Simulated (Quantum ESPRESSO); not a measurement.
**A self-consistent single point of YAl2 (Fd-3m, 6 atoms in the cell) with Quantum ESPRESSO**

Method: PBEsol, GBRV 1.5 ultrasoft (PBESOL) pseudopotentials (plane waves; Quantum ESPRESSO 7.5).

Input as run:

```fortran
&control
    calculation = 'scf'
    prefix = 'run'
    outdir = './work'
    pseudo_dir = './'
    verbosity = 'high'
    tprnfor = .true.
    tstress = .true.
/
&system
    ibrav = 0
    nat = 6
    ntyp = 2
    ecutwfc = 40
    ecutrho = 320
    occupations = 'smearing'
    smearing = 'cold'
    degauss = 0.0099958
/
&electrons
    conv_thr = 1.0d-10
/
ATOMIC_SPECIES
Y     88.9058  y_pbesol_v1.4.uspp.F.UPF
Al    26.9815  al_pbesol_v1.uspp.F.UPF
CELL_PARAMETERS angstrom
   0.00000000     4.01940600     4.01940600
   4.01940600     0.00000000     4.01940600
   4.01940600     4.01940600     0.00000000
ATOMIC_POSITIONS crystal
Y     0.75000000    0.75000000    0.75000000
Y     0.50000000    0.50000000    0.50000000
Al    0.12500000    0.62500000    0.12500000
Al    0.12500000    0.12500000    0.12500000
Al    0.62500000    0.12500000    0.12500000
Al    0.12500000    0.12500000    0.62500000
K_POINTS automatic
10 10 10  0 0 0
```

The program printed (abridged):

```
     Message from routine setup:
     using ibrav=0 with symmetry is DISCOURAGED, use correct ibrav instead
     G-vector sticks info
     --------------------
     sticks:   dense  smooth     PW     G-vecs:    dense   smooth      PW
     Sum        2539    1273    379                84667    29939    4813

     bravais-lattice index     =            0
     lattice parameter (alat)  =      10.7418  a.u.
     unit-cell volume          =     876.4199 (a.u.)^3
     number of atoms/cell      =            6
     number of atomic types    =            2
     number of electrons       =        34.00
     number of Kohn-Sham states=           21
     kinetic-energy cutoff     =      40.0000  Ry
     charge density cutoff     =     320.0000  Ry
     scf convergence threshold =      1.0E-10
     mixing beta               =       0.7000
     number of iterations used =            8  plain     mixing
     Exchange-correlation= SLA  PW   PSX  PSC
                           (   1   4  10   8   0   0   0)

     crystal axes: (cart. coord. in units of alat)
               a(1) = (   0.000000   0.707107   0.707107 )
               a(2) = (   0.707107   0.000000   0.707107 )
               a(3) = (   0.707107   0.707107   0.000000 )

     reciprocal axes: (cart. coord. in units 2 pi/alat)
               b(1) = ( -0.707107  0.707107  0.707107 )
               b(2) = (  0.707107 -0.707107  0.707107 )
               b(3) = (  0.707107  0.707107 -0.707107 )

     ./y_pbesol_v1.4.uspp.F.UPF
     Pseudo is Ultrasoft + core correction, Zval = 11.0
     Using radial grid of  885 points,  6 beta functions with:
     Q(r) pseudized with  8 coefficients,  rinner =    1.200   1.200   1.200
                                                       1.200   1.200

     ./al_pbesol_v1.uspp.F.UPF
     Pseudo is Ultrasoft + core correction, Zval =  3.0
     Using radial grid of  893 points,  3 beta functions with:
   [... lines left out ...]
         6        Al     tau(   6) = (   0.5303301   0.5303301   0.1767767  )

   Crystallographic axes

     site n.     atom                  positions (cryst. coord.)
         1        Y      tau(   1) = (  0.7500000  0.7500000  0.7500000  )
         2        Y      tau(   2) = (  0.5000000  0.5000000  0.5000000  )
         3        Al     tau(   3) = (  0.1250000  0.6250000  0.1250000  )
         4        Al     tau(   4) = (  0.1250000  0.1250000  0.1250000  )
         5        Al     tau(   5) = (  0.6250000  0.1250000  0.1250000  )
         6        Al     tau(   6) = (  0.1250000  0.1250000  0.6250000  )

     number of k points=    47  Marzari-Vanderbilt smearing, width (Ry)=  0.0100
                       cart. coord. in units 2pi/alat
        k(    1) = (   0.0000000   0.0000000   0.0000000), wk =   0.0020000
        k(    2) = (   0.0707107   0.0707107  -0.0707107), wk =   0.0160000
        k(    3) = (   0.1414214   0.1414214  -0.1414214), wk =   0.0160000
   [... 44 lines left out ...]

     Dense  grid:    84667 G-vectors     FFT dimensions: (  64,  64,  64)

     Smooth grid:    29939 G-vectors     FFT dimensions: (  48,  48,  48)

     Initial potential from superposition of free atoms

     starting charge      33.9823, renormalised to      34.0000
     Self-consistent Calculation

     iteration #  1     ecut=    40.00 Ry     beta= 0.70
     Davidson diagonalization with overlap

---- Real-time Memory Report at c_bands before calling an iterative solver
           315 MiB given to the printing process from OS
           113 MiB allocation reported by mallinfo(arena+hblkhd)
------------------
     ethr =  1.00E-02,  avg # of iterations =  2.1

     Threshold (ethr) on eigenvalues was too large:
     Diagonalizing with lowered threshold

     Davidson diagonalization with overlap

---- Real-time Memory Report at c_bands before calling an iterative solver
           378 MiB given to the printing process from OS
           136 MiB allocation reported by mallinfo(arena+hblkhd)
------------------
     ethr =  1.25E-04,  avg # of iterations =  5.2

     total energy              =    -212.18733301 Ry
     estimated scf accuracy    <       0.05135179 Ry

     iteration #  2     ecut=    40.00 Ry     beta= 0.70
     Davidson diagonalization with overlap

   [... rest of iteration 2 and start of iteration 3 left out ...]
------------------
     ethr =  6.78E-05,  avg # of iterations =  4.0

     total energy              =    -212.19651667 Ry
     estimated scf accuracy    <       0.00422055 Ry

   [... 8 blocks of this kind left out ...]

     iteration # 12     ecut=    40.00 Ry     beta= 0.70
     Davidson diagonalization with overlap

---- Real-time Memory Report at c_bands before calling an iterative solver
           407 MiB given to the printing process from OS
           157 MiB allocation reported by mallinfo(arena+hblkhd)
------------------
     ethr =  8.34E-13,  avg # of iterations =  5.7

     total energy              =    -212.19717822 Ry
     estimated scf accuracy    <          4.9E-09 Ry

     iteration # 13     ecut=    40.00 Ry     beta= 0.70
     Davidson diagonalization with overlap

---- Real-time Memory Report at c_bands before calling an iterative solver
           407 MiB given to the printing process from OS
           157 MiB allocation reported by mallinfo(arena+hblkhd)
------------------
     ethr =  8.34E-13,  avg # of iterations =  5.9
     End of self-consistent calculation

          k = 0.0000 0.0000 0.0000 (  3719 PWs)   bands (ev):

   -33.8731 -33.8092 -13.9904 -13.9904 -13.9904 -13.7875 -13.7875 -13.7875
    -0.2763   5.0225   5.9083   5.9083   5.9083   6.3026   6.3026   6.3026
     6.7044   6.7044   9.0490  10.8631  10.8631

     occupation numbers
     1.0000   1.0000   1.0000   1.0000   1.0000   1.0000   1.0000   1.0000
     1.0000   1.0000   1.0000   1.0000   1.0000   1.0000   1.0000   1.0000
     1.0000   1.0000   0.0000   0.0000   0.0000

          k = 0.0707 0.0707-0.0707 (  3755 PWs)   bands (ev):

   -33.8719 -33.8104 -13.9931 -13.9931 -13.9908 -13.7881 -13.7848 -13.7848
    -0.2063   4.5763   5.6759   5.6759   5.8029   6.4195   6.4195   6.7520
     6.9337   6.9337   9.3423  10.6664  10.8625

     occupation numbers
     1.0000   1.0000   1.0000   1.0000   1.0000   1.0000   1.0000   1.0000
     1.0000   1.0000   1.0000   1.0000   1.0000   1.0000   1.0000   1.0000
     1.0000   1.0000   0.0000   0.0000   0.0000

   [... 45 blocks of this kind left out ...]

     the Fermi energy is     8.5566 ev

!    total energy              =    -212.19717822 Ry
     estimated scf accuracy    <          7.9E-12 Ry
     smearing contrib. (-TS)   =       0.00013103 Ry
     internal energy E=F+TS    =    -212.19730926 Ry

     The total energy is F=E-TS. E is the sum of the following terms:
     one-electron contribution =     -44.57089190 Ry
     hartree contribution      =      33.45410450 Ry
     xc contribution           =     -71.27749729 Ry
     ewald contribution        =    -129.80302457 Ry

     convergence has been achieved in  13 iterations

     Forces acting on atoms (cartesian axes, Ry/au):

     atom    1 type  1   force =     0.00000000    0.00000000    0.00000000
   [... zero for the other atoms too ...]

     Total force =     0.000000     Total SCF correction =     0.000000

          total   stress  (Ry/bohr**3)                   (kbar)     P=      -63.68
  -0.00043286  -0.00000000   0.00000000          -63.68       -0.00        0.00
   0.00000000  -0.00043286   0.00000000            0.00      -63.68        0.00
   0.00000000   0.00000000  -0.00043286            0.00        0.00      -63.68

   JOB DONE.
```

The run converged in 13 iterations.

The starting cell comes from a database of computed structures (which also holds hypothetical and non-ambient phases and stackings), without a prior relaxation at this level. Its lattice was rescaled by a random factor within 2.5 % of one. With a pressure of about -6 GPa the cell is away from its equilibrium volume at this level.

Cost on one core of a shared machine: roughly 3 min.
